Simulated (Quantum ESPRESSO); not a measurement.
## Parameter sweep on ZnNi (Pm-3m, 2 atoms in the cell)

```
CELL_PARAMETERS angstrom
      2.90830     0.00000     0.00000
      0.00000     2.90830     0.00000
      0.00000     0.00000     2.90830
ATOMIC_POSITIONS crystal
  Ni 0.00000 0.00000 0.00000
  Zn 0.50000 0.50000 0.50000
```
Moments meant for the start (each program seeds them in its own way; μB, in the order of the atoms Ni Zn): 2.0 0.0.

Base run A: PBEsol, PseudoDojo standard norm-conserving (PBESOL) pseudopotentials (Quantum ESPRESSO 7.5), self-consistent single point.

Its settings: ecutwfc = 100 Ry; occupations = smearing; smearing = marzari-vanderbilt; degauss = 0.0099958 Ry; nspin = 2; potentials = {Ni: Ni.upf, Zn: Zn.upf}; K_POINTS = automatic 8 8 8 1 1 1; conv_thr = 1e-11 Ry; mixing_beta = 0.2.

The starting cell comes from a database of published, mostly measured structures (it also holds non-ambient and calculated ones), without a prior relaxation at this level. The moments shrank to a small part of their start, a low-spin state that need not be the lowest. In the base run, with a pressure of about -10 GPa the cell is away from its equilibrium volume at this level.

Total energies depend on the potentials, the functional and any Hubbard or dispersion term, so they are compared only between runs that share all of them.

Runs:
- B: input_dft: default → blyp; potentials: PseudoDojo standard norm-conserving (PBE) [BLYP]
- C: input_dft: default → wc; potentials: PseudoDojo standard norm-conserving (PBE) [Wu-Cohen GGA]
- D: input_dft: default → vdw-df2; potentials: PseudoDojo standard norm-conserving (PBE) [vdW-DF2]
- E: input_dft: default → vdw-df-cx; potentials: PseudoDojo standard norm-conserving (PBE) [vdW-DF-cx]
- F: input_dft: default → rvv10; potentials: PseudoDojo standard norm-conserving (PBE) [rVV10]

```
run  pressure (GPa)  size of the net moment (μB/atom)
---  --------------  --------------------------------
A            -10.14                              0.08
B              3.78                              0.08
C             -9.90                              0.10
D              6.89                              0.07
E            -10.03                              0.06
F             -1.54                              0.11
```

Run E against A: The pressure goes from -10.14 to -10.03 GPa and the size of the net moment moves little (0.08 to 0.06 μB/atom).

Run D against A: The pressure goes from -10.14 to 6.89 GPa and the size of the net moment moves little (0.08 to 0.07 μB/atom).

Left out of this page: 3 runs of the series held back from this collection.
